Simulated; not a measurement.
Take Au in the fcc (Cu type) structure (space group Fm-3m, No. 225; a = 4.1245 Å; relaxed with 0.1 eV smearing) as the base. Axes: x, y, z lie along the cube axes.

The values are results of r2SCAN (PAW; 500 eV plane waves; no spin-orbit coupling), not measurements.

Perturbation: biaxial strain −1.25 %, plane normal [111], relaxed out of plane (Cartesian); in-plane vectors clamped, the third vector and the atoms free.

How does this affect the energy relative to the base and ratio −ε⊥/ε∥?

The energy goes up by 1.9 meV/atom; the ratio −ε⊥/ε∥ is 1.57.

No phonon test of stability was made.
